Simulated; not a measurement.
This concerns the formation energy of NaZnH3 (Pnma) from the elements. Reaction: Zn (hcp) + Na (bcc) + 3/2 H2 (gas) → NaZnH3 (Pnma). The sign is products less reactants. The value is per atom of the solid.

NaZnH3 (Pnma), 20 atoms in the cell; this is a structure built by hand that this text hasn't matched to a measured one, k-point mesh 7×7×5 on the run's own vectors.
```
CELL_PARAMETERS angstrom
      0.00000     0.00000     5.21956
      5.18822     0.00000     0.00000
      0.00000     7.37864     0.00000
ATOMIC_POSITIONS crystal
  Na 0.00004 0.00618 0.25000
  Na 0.99996 0.99382 0.75000
  Na 0.50004 0.49382 0.75000
  Na 0.49996 0.50618 0.25000
  Zn 0.00000 0.50000 0.50000
  Zn 0.50000 0.00000 0.50000
  Zn 0.50000 0.00000 0.00000
  Zn 0.00000 0.50000 0.00000
  H  0.22119 0.76367 0.01839
  H  0.77881 0.23633 0.98161
  H  0.72119 0.73633 0.98161
  H  0.27881 0.26367 0.01839
  H  0.27881 0.26367 0.48161
  H  0.72119 0.73633 0.51839
  H  0.77881 0.23633 0.51839
  H  0.22119 0.76367 0.48161
  H  0.53638 0.99634 0.25000
  H  0.46362 0.00366 0.75000
  H  0.03638 0.50366 0.75000
  H  0.96362 0.49634 0.25000
```

Zn (hcp, P6₃/mmc), 2 atoms in the cell, k-point mesh 30×30×12 on the run's own vectors. Conventional cell: a = b = 2.647 Å, c = 5.019 Å, α = β = 90.00°, γ = 120.00°.

Na (bcc, Im-3m), 1 atom in the cell, k-point mesh 20×20×20 on the run's own vectors. Conventional cell: a = b = c = 4.2081 Å, α = β = γ = 90.00°.

An isolated H2 molecule (singlet) in a box of 11 × 11 × 13 Å.

Computed with an electronic-structure code (plane waves, PAW), the program's default PAW set, cutoff 420 eV. The structures are at rest with PBE; other levels are single points on them. HSE06 runs on coarser k-point meshes, mended by the PBE difference between the two meshes. Some cells are metallic or hold partly filled levels, where a hybrid on a coarse mesh is less sure. Neutral cells; Fermi-Dirac smearing of at most 0.10 eV in the solids, energies taken to zero width. The lattices are those relaxed with PBE, so at other levels the solids can be strained, which adds to the spread. Larger cells are relaxed from a start prepared with the learned potential CHGNet, on a coarser mesh till forces fall under 0.03 eV/Å, which some starts already meet. A dispersion term (D3(BJ), or D4 for r2SCAN) was computed beside these levels and is taken off wherever the name lacks it. No zero-point or thermal terms. No structure search was made; lower ones may exist. The state moves with the level: NaZnH3 (Pnma) is free of partly filled levels with HSE06 but metallic or partly filled with PBE.

Task: What value does PBE give?

Result: -0.01 eV/atom, for Zn (hcp) + Na (bcc) + 3/2 H2 (gas) → NaZnH3 (Pnma).

Task: What do the other levels give, and how wide is the spread?

Result: 
```
Method  value (eV/atom)  less PBE
------  ---------------  --------
HSE06             -0.03     -0.02
```

The levels shown span only 0.02 eV/atom, too little to tell them apart.

The program is a quantum-chemistry and plane-wave code.
